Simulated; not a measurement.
## SiH3 on the (0001) surface of wurtzite GaN (2x2 N adatom at H3; a constructed slab, bottom: 3 H on 4 bottom sites), one in a cell of 36 Å², started at the site 'top N'

Host crystal: wurtzite GaN, with a band gap (PBE, scalar-relativistic without spin-orbit coupling).

Computed with PBE (plane waves to 420 eV, PAW).

Set-up: 48 atoms, 13.4 Å thick at the start with caps and adatoms under the adsorbate (thin: gaps and levels are the slab's own); mesh 4x4x1; 0.01 eV smearing; dipole correction on; 23 atoms held, the rest relaxed; no symmetry held; spin-polarised, no spin-orbit, no U, no dispersion correction. The slab shows no gap over 0.04 eV on its mesh. The starting moment vanished. At the end it is bonded to N. In PBE it is, or lies within 0.03 eV of, the lowest of the starts that converged.

```yaml
adsorption energy against SiH4(g) − ½ H2(g): -40.3 kcal/mol
change_of_the_step_from_the_bottom_to_the_top_vacuum_level_against_the_clean_slab: -1.18 eV
energy_released_by_relaxation: 0.46 eV
height of the binding atom over the mean of the host atoms within 0.3 Å of the top one: 1.751 Å
nearest_host_atoms_of_the_binding_atom: N at 1.75 Å, Ga at 3.44 Å, Ga at 3.44 Å
largest_move_of_a_host_atom: 0.28 Å
caution: the clean host was not checked against rearrangement in a larger or rattled cell
```

A negative adsorption energy means that the adsorbate is more stable on the surface than in its reference.
